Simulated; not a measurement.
Start from HfO2 in the fluorite structure (space group Fm-3m, No. 225; a = 5.058 Å).

The other end (x = 1) is ZrO2 in the fluorite structure (space group Fm-3m, No. 225): 10.98 Å³/atom, gap 3.89 eV; this end may not be an ambient phase.

Computed with r2SCAN (PAW, spin-orbit coupling left out).

For the base:

* **Band gap**: 4.30 eV

Modification: a fraction x = 0.25 of the Hf sites is given to Zr, ordered in a cell of 12 atoms (starting symmetry C2/m) and fully relaxed.

Tabulated Pauling electronegativity and covalent radius: Hf 1.30, 1.75 Å; Zr 1.33, 1.75 Å.

Starting cell:

```yaml
crystal:
  lattice:
    - [0.00000, -2.53311, -2.53311]
    - [-2.53311, -2.53311, 5.06621]
    - [-5.06621, 2.53311, -2.53311]
  atoms:
    - { symbol: Hf, position: [0.00000, 0.00000, 0.00000] }
    - { symbol: Zr, position: [0.50000, 0.00000, 0.50000] }
    - { symbol: Hf, position: [0.75000, 0.50000, 0.25000] }
    - { symbol: Hf, position: [0.25000, 0.50000, 0.75000] }
    - { symbol: O, position: [0.43750, 0.87500, 0.81250] }
    - { symbol: O, position: [0.93750, 0.87500, 0.31250] }
    - { symbol: O, position: [0.18750, 0.37500, 0.06250] }
    - { symbol: O, position: [0.68750, 0.37500, 0.56250] }
    - { symbol: O, position: [0.31250, 0.62500, 0.43750] }
    - { symbol: O, position: [0.81250, 0.62500, 0.93750] }
    - { symbol: O, position: [0.06250, 0.12500, 0.68750] }
    - { symbol: O, position: [0.56250, 0.12500, 0.18750] }
```

Task: What happens to the deviation of the volume from the linear?

Result: The deviation of the volume from the linear (Vegard-type) interpolation is 0.0 %.

Task: Estimate the effect on the band gap.

Result: The band gap falls by 0.198 eV to 4.11 eV.

Task: Predict the new gap character.

Result: The gap character (in this cell's own zone, which can be folded) is indirect, L₂ → Γ.

Task: What happens to the mean first-shell distances?

Result: The mean first-shell distances is Hf–O 2.191 Å (end compound 2.190 Å), Zr–O 2.201 Å (end compound 2.204 Å).

These are small ordered cells, not random alloys; other orderings at the same x differ. With Hf present, leaving out spin-orbit coupling can change the band edges. No phonon test of stability was made. This is not the structure that HfO2 has at room temperature and ambient pressure. This is not the structure that ZrO2 has at room temperature and ambient pressure. k-point labels follow each cell's own Brillouin zone.
